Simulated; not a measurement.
RbBr, response to strain

Take RbBr in the rock salt structure (space group Fm-3m, No. 225; a = 6.8433 Å) as the base. Axes: x, y, z lie along the cube axes.

Strains are applied to the cell and any free atomic positions relax; under biaxial strain the out-of-plane vector relaxes too.

Calculations: plane-wave PAW DFT at the PBEsol level (unnamed code 420 eV), without spin-orbit coupling.

Notes on the quantities. in-plane stress: mean in-plane stress (compression positive).

```json
[
 {"change": "base", "electron mass": "0.36 mₑ (at Γ)", "band gap": "4.22 eV", "ratio −ε⊥/ε∥": "–", "in-plane stress": "–"},
 {"change": "biaxial strain −2.50 %, plane normal [001], relaxed out of plane", "electron mass": "0.34 mₑ out of plane, 0.36 mₑ in plane (at Γ)", "band gap": "___", "ratio −ε⊥/ε∥": "0.26", "in-plane stress": "+1.1 GPa"},
 {"change": "biaxial strain −2.00 %, plane normal [001], relaxed out of plane", "electron mass": "0.34 mₑ out of plane, 0.36 mₑ in plane (at Γ)", "band gap": "4.29 eV", "ratio −ε⊥/ε∥": "0.26", "in-plane stress": "___"},
 {"change": "biaxial strain −0.50 %, plane normal [001], relaxed out of plane", "electron mass": "0.36 mₑ (at Γ)", "band gap": "4.24 eV", "ratio −ε⊥/ε∥": "–", "in-plane stress": "+0.2 GPa"},
 {"change": "biaxial strain +0.50 %, plane normal [001], relaxed out of plane", "electron mass": "0.36 mₑ (at Γ)", "band gap": "4.20 eV", "ratio −ε⊥/ε∥": "–", "in-plane stress": "___"},
 {"change": "biaxial strain +1.00 %, plane normal [001], relaxed out of plane", "electron mass": "0.37 mₑ (at Γ)", "band gap": "4.18 eV", "ratio −ε⊥/ε∥": "0.23", "in-plane stress": "-0.3 GPa"},
 {"change": "biaxial strain +1.50 %, plane normal [001], relaxed out of plane", "electron mass": "0.37 mₑ (at Γ)", "band gap": "___", "ratio −ε⊥/ε∥": "0.24", "in-plane stress": "-0.5 GPa"},
 {"change": "biaxial strain +2.00 %, plane normal [001], relaxed out of plane", "electron mass": "–", "band gap": "4.13 eV", "ratio −ε⊥/ε∥": "0.24", "in-plane stress": "-0.6 GPa"},
 {"change": "biaxial strain +2.50 %, plane normal [001], relaxed out of plane", "electron mass": "0.39 mₑ out of plane, 0.37 mₑ in plane (at Γ)", "band gap": "4.11 eV", "ratio −ε⊥/ε∥": "0.24", "in-plane stress": "-0.7 GPa"},
 {"change": "biaxial strain +3.00 %, plane normal [001], relaxed out of plane", "electron mass": "0.39 mₑ out of plane, 0.37 mₑ in plane (at Γ)", "band gap": "4.08 eV", "ratio −ε⊥/ε∥": "0.24", "in-plane stress": "-0.9 GPa"}
]
```

Question: Fill in the withheld entries from the trend.

Answer: 
- biaxial strain −2.50 %, plane normal [001], relaxed out of plane, band gap: 4.31 eV
- biaxial strain −2.00 %, plane normal [001], relaxed out of plane, in-plane stress: +0.9 GPa
- biaxial strain +0.50 %, plane normal [001], relaxed out of plane, in-plane stress: -0.2 GPa
- biaxial strain +1.50 %, plane normal [001], relaxed out of plane, band gap: 4.15 eV

Effective masses come from finite differences of ±0.01 Å⁻¹. No phonon test of stability was made.
